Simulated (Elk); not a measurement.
A self-consistent single point of AgCl (Fm-3m, 2 atoms in the cell) with Elk.

Computed with PBEsol, all-electron FP-LAPW, Elk's shipped species files, LAPW+lo basis run with Elk.

```yaml
crystal:
  lattice:
    - [0.00000, 2.77266, 2.77266]
    - [2.77266, 0.00000, 2.77266]
    - [2.77266, 2.77266, 0.00000]
  atoms:
    - { symbol: Ag, position: [0.00000, 0.00000, 0.00000] }
    - { symbol: Cl, position: [0.50000, 0.50000, 0.50000] }
```

Reference input (self-consistent single point, DFT, PBEsol, all-electron FP-LAPW, Elk's shipped species files, LAPW+lo basis): xctype = 22; rgkmax = 7.5; stype = 0; swidth = 0.0001 Ha; ngridk = 10 10 10; gmaxvr = 16 1/bohr; nxoapwlo = 1; maxscl = 100. This run's input differs from it in these lines:

```diff
@@ -42,3 +42,3 @@
 ngridk
-  10 10 10
+  6 6 6
```

Log, with long lists cut:

```
│ Self-consistent loop started │
│ Loop number : 1 │
 total energy                :     -5779.14307025
│ Loop number : 2 │
 total energy                :     -5779.21752561
RMS change in Kohn-Sham potential (target) :   0.2899225319     (  0.1000000000E-05)
Absolute change in total energy (target)   :   0.7445536222E-01 (  0.1000000000E-03)
│ Loop number : 3 │
 total energy                :     -5778.97756818
RMS change in Kohn-Sham potential (target) :   0.2802851659     (  0.1000000000E-05)
Absolute change in total energy (target)   :   0.2213435891     (  0.1000000000E-03)
│ Loop number : 4 │
   [... lines left out ...]
Absolute change in total energy (target)   :   0.1126267593E-02 (  0.1000000000E-03)
│ Loop number : 12 │
 total energy                :     -5775.70312558
RMS change in Kohn-Sham potential (target) :   0.9226608659E-06 (  0.1000000000E-05)
Absolute change in total energy (target)   :   0.2658929088E-03 (  0.1000000000E-03)
│ Loop number : 13 │
 total energy                :     -5775.70313014
RMS change in Kohn-Sham potential (target) :   0.4328448648E-06 (  0.1000000000E-05)
Absolute change in total energy (target)   :   0.6191539705E-04 (  0.1000000000E-03)
Convergence targets achieved

│ Loop number : 14 │

Energies :
 Fermi                       :     0.113159052075
 total energy                :     -5775.70313524

Density of states at Fermi energy :   0.8634435475E-05
 (states/Hartree/unit cell)

Estimated indirect band gap :   0.2586415131E-01
 from k-point      4 to k-point      1
Estimated direct band gap   :   0.1110538810
 at k-point      1

Charges :
 core                        :    38.00000000
 valence                     :    26.00000000
 interstitial                :    2.631392056
 muffin-tins (core leakage)
  species :    1 (Ag)
   atom    1                 :    45.77446125     (  0.1290647589E-08)
  species :    2 (Cl)
   atom    1                 :    15.59414670     (  0.1539131134E-04)
 total in muffin-tins        :    61.36860794
 total calculated charge     :    63.99882248
 total charge                :    64.00000000
 error                       :   0.1177518008E-02

│ Self-consistent loop stopped │
```

The run converged in 14 iterations. The count includes the last loop, which Elk runs after its targets are met. Against the reference run the total energy rises by 1.0 meV/atom and the gap on the mesh stays at 0.704 eV.

The starting cell comes from a database of computed structures (which also holds hypothetical and non-ambient phases and stackings), without a prior relaxation at this level. Values depend on the basis (sphere radii, cutoffs, local orbitals), which need not be converged.
